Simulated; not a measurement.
## GaP, response to strain

Consider GaP in the zinc blende structure (space group F-43m, No. 216; a = 5.451 Å). Axes: x, y, z lie along the cube axes.

Strains are applied to the cell and any free atomic positions relax; under biaxial strain the out-of-plane vector relaxes too.

Method: r2SCAN, PAW, cutoff 500 eV, without spin-orbit coupling.

```csv
case,band gap,hole mass,electron mass,smallest direct gap,gap character
base,1.85 eV,–,"1.1 mₑ along k, 0.23 mₑ across (off the special points)",2.36 eV,–
"biaxial strain +0.50 %, plane normal [001], relaxed out of plane",1.76 eV,"0.12 mₑ out of plane, 0.37 mₑ in plane (at Γ)","1.0 mₑ along k, 0.23 mₑ across (off the special points)",2.27 eV,"indirect, Γ → Γ–M (87 % along)"
"biaxial strain +1.00 %, plane normal [001], relaxed out of plane",___,"0.12 mₑ out of plane, 0.36 mₑ in plane (at Γ)","0.96 mₑ along k, 0.23 mₑ across (off the special points)",___,"indirect, Γ → Γ–M (87 % along)"
"biaxial strain +1.50 %, plane normal [001], relaxed out of plane",1.60 eV,"0.12 mₑ out of plane, 0.36 mₑ in plane (at Γ)","0.93 mₑ along k, 0.23 mₑ across (off the special points)",2.10 eV,"indirect, Γ → Γ–M (87 % along)"
"biaxial strain +2.00 %, plane normal [001], relaxed out of plane",1.52 eV,"0.12 mₑ out of plane, 0.36 mₑ in plane (at Γ)","0.90 mₑ along k, 0.23 mₑ across (off the special points)",2.02 eV,"indirect, Γ → Γ–M (87 % along)"
"biaxial strain +2.50 %, plane normal [001], relaxed out of plane",1.45 eV,"0.12 mₑ out of plane, 0.36 mₑ in plane (at Γ)","0.90 mₑ along k, 0.23 mₑ across (off the special points)",1.94 eV,"indirect, Γ → Γ–M (80 % along)"
"biaxial strain +3.00 %, plane normal [001], relaxed out of plane",1.37 eV,"0.11 mₑ out of plane, 0.36 mₑ in plane (at Γ)","0.88 mₑ along k, 0.23 mₑ across (off the special points)",1.85 eV,"indirect, Γ → Γ–M (80 % along)"
```

Question: Complete the table.

Answer: 
- biaxial strain +1.00 %, plane normal [001], relaxed out of plane, band gap: 1.68 eV
- biaxial strain +1.00 %, plane normal [001], relaxed out of plane, smallest direct gap: 2.19 eV

Masses are band curvatures over ±0.01 Å⁻¹ around the edge. Along k means along the line from Γ to the band edge. The edge's place on that line is the lowest of the sampled k-points, so the change from 87 % to 80 % is a single sampling step, not a sudden shift. No phonon test of stability was made. Labels are those of the standard path for the cell's own space group.
